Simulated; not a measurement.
Consider SnS$_{2}$ in the 2H-MoS2 type structure (space group P6_3/mmc, No. 194; a = 3.589 Å, c = 11.889 Å; a hypothetical phase, not in the database extracts checked; layered, stacked along the Cartesian z axis).

The values are results of an electronic-structure code, PBE-D3(BJ), PAW, cutoff 420 eV, no spin-orbit coupling, not measurements.

Perturbation: a free-standing slab of 2 layers (6 atoms, 3 a layer) is cut normal to the stacking axis, with 15 Å of vacuum and the in-plane cell relaxed.

What does the calculation give for the excess energy per area of both faces after the change?

The excess energy per area of both faces (slab less bulk energy over the cell's area: twice a surface energy) is 0.3 J/m² (uncertain by up to 0.09 J/m²).

What does the calculation give for the electron mass after the change?

The electron mass (in-plane principal values) amounts to 0.26, 0.87 mₑ (at M).

Estimate the effect on the valence-band top at Γ.

The valence-band top at Γ (three highest levels, from the VBM) is 0.00, 0.00, -0.16 eV.

The excess energy carries the mismatch between the slab's and the bulk's meshes. The levels and masses belong to the bands next to the band gap. Masses are band curvatures over ±0.01 Å⁻¹ around the edge. No phonon test of stability was made. The final runs are not spin-polarised.
